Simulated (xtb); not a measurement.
xtb 6.7.1, GFN2-xTB: CC1(C)c2ccccc2-c2ccc(/C=C/c3c(F)c(F)cc(F)c3F)cc21, 43 atoms. The geometry is a generated start, not checked to be a minimum at this level.

- method: GFN2-xTB
- --acc: 1 (default)
- --etemp (K): 300 (default)
- detailed input (--input): none: ANC optimiser, Lindh (1995) Hessian, microcycle=20, maxdispl=1.0, hlow=0.01 (default)
- basis functions: 124
- valence electrons: 136

The structure is relaxed from this start with --opt LEVEL for the levels crude, sloppy, loose, lax, normal, tight, vtight, extreme, once each. Up to the end of the extreme run atoms move by at most 0.81 Å along an axis.

**Question.** Which level is enough to come within 20 meV of the tightest end point?

**Answer.** sloppy: 12 cycles against 68, ending 6.3 meV above.

| level | cycles | energy above the extreme run (meV) | gradient norm (eV/Å) |
|---|---|---|---|
| crude | 4 | 45 | 0.37 |
| sloppy | 12 | 6.3 | 0.14 |
| loose | 13 | 5.0 | 0.15 |
| lax | 17 | 2.4 | 0.070 |
| normal | 22 | 0.95 | 0.018 |
| tight | 39 | 0.17 | 0.0066 |
| vtight | 57 | 0.024 | 0.0014 |
| extreme | 68 | — | 0.00080 |
